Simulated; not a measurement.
Smallest direct gap on the k points sampled of antifluorite Na2S at several levels of theory

No measured value is used here.

```
level (code)                     value (eV)
-----------------------------  ------------
LDA                           2.27
BLYP                          2.61
PBE                            ___
PBEsol                         ___
RPBE                          2.73
r²SCAN                         ___
B3LYP (VWN-RPA form)          3.92
HSE06                         3.50
PBE0                          4.17
Hartree–Fock                   ___
G0W0@PBE0              5.11 ± 0.02
G0W0@PBEsol           4.19 ± 0.005
```

What belongs in the gaps?


- PBE, value (eV): 2.51
- PBEsol, value (eV): 2.39
- r²SCAN, value (eV): 3.06
- Hartree–Fock, value (eV): 9.58

Computed values are for a static lattice.  A ± on a computed value is a rough bar: the spread of its extrapolation, a floor set from checks against published values, or a statistical error. G0W0@PBE0: GW on a hybrid start was not checked against another program. Values are at the measured cell. Cutoffs and k meshes differ between the levels. The program's density-functional and Hartree–Fock values are scalar-relativistic unless marked +SOC, with PAW data made under PBE.
